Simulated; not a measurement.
```yaml
crystal:
  lattice:
    - [3.78546, 0.00000, 0.00000]
    - [-1.89273, 3.27831, 0.00000]
    - [0.00000, 0.00000, 18.98202]
  atoms:
    - { symbol: Pt, position: [0.00000, 0.00000, 0.50000] }
    - { symbol: Se, position: [0.33333, 0.66667, 0.56783] }
    - { symbol: Se, position: [0.66667, 0.33333, 0.43217] }
```

Method: PBE, rigid bands (plane waves, PAW, scalar-relativistic). Condition of this run: biaxial strain +1 %. Cell: cell and atoms relaxed with PBE, then loaded as said.

Predict the electron conductivity mass (n e² τ/σ) at 300 K, by direction if it differs.

0.33 mₑ.

And the band gap?

1.31 eV at this level; semilocal functionals usually fall short of the measured gap.

Rigid bands, one relaxation time for all states, no polarons. Spin-orbit coupling is left out; where it splits the top of the valence band it changes the hole mass and can lower the gap.

Model free-standing layer, not matched to a measured one here: monolayer PtSe2.
